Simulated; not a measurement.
**SiC (zinc blende, 3C), cut as octahedron centred on a tetrahedral void, 84 atoms under an ending of 64 hydrogen atoms, 1.19 nm across**

Level of theory: PBE (plane waves to 420 eV, PAW).

k-points: zone centre alone; occupations: Fermi-Dirac, 0.020 eV; spin polarisation not allowed. Scalar-relativistic, no spin-orbit coupling.

 The relaxation kept the symmetry of its start, so a lower minimum of less symmetry isn't excluded.

Levels round the gap, from the highest filled one. The participation number counts the atoms that a level spreads over, the last column its weight on the outer atoms and the ending.

```tsv
level	E (eV)	participation number	weight
filled, level 193	___	91	0.66
filled, level 194	-0.11	91	0.66
filled, level 195	-0.07	91	0.68
filled, level 196	-0.07	91	0.68
filled, level 197	-0.07	91	0.68
filled, level 198	0.00	56	0.44
filled, level 199	0.00	56	0.44
filled, level 200	0.00	56	0.44
empty, level 201	___	83	0.58
empty, level 202	3.64	83	0.58
empty, level 203	3.64	83	0.58
empty, level 204	4.61	123	0.82
empty, level 205	4.66	132	0.75
empty, level 206	4.66	132	0.75
empty, level 207	4.66	132	0.75
empty, level 208	___	108	0.73
```

Problem. Some entries are withheld; supply them.

Solution. 
- empty, level 201, E (eV): 3.64
- empty, level 208, E (eV): 4.71
- filled, level 193, E (eV): -0.11
